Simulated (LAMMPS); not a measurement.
Symmetric tilt boundaries about [001] in Al (fcc) at 0 K, each the lowest of many starting structures.

All values are model results, not measurements: classical force field (static), pair style eam/fs, file AlFe_mm.eam.fs; code LAMMPS.

```
rotation (°)      energy    Σ  excess volume     plane
------------  ----------  ---  -------------  --------
59.5          0.525 J/m²   65         0.46 Å     (740)
60.5          0.517 J/m²  193         0.46 Å  (12 7 0)
61.9          0.497 J/m²   17         0.45 Å     (530)
63.2          0.497 J/m²  233         0.44 Å  (13 8 0)
64            0.493 J/m²   89         0.43 Å     (850)
67.4          0.462 J/m²   13         0.40 Å     (320)
70            0.448 J/m²  149         0.37 Å  (10 7 0)
71.1          0.436 J/m²   37         0.36 Å     (750)
72.1          0.430 J/m²  185         0.35 Å  (11 8 0)
73.7          0.412 J/m²   25         0.34 Å     (430)
75.8          0.392 J/m²   65         0.31 Å     (970)
77.3          0.371 J/m²   41         0.30 Å     (540)
79.6          0.339 J/m²   61         0.27 Å     (650)
81.2          0.312 J/m²   85         0.24 Å     (760)
83.3          0.268 J/m²  145         0.21 Å     (980)
84            0.251 J/m²  181         0.19 Å  (10 9 0)
```

Caution: the potential EAM-type AlFe_mm.eam.fs is made for dilute Fe in Al.
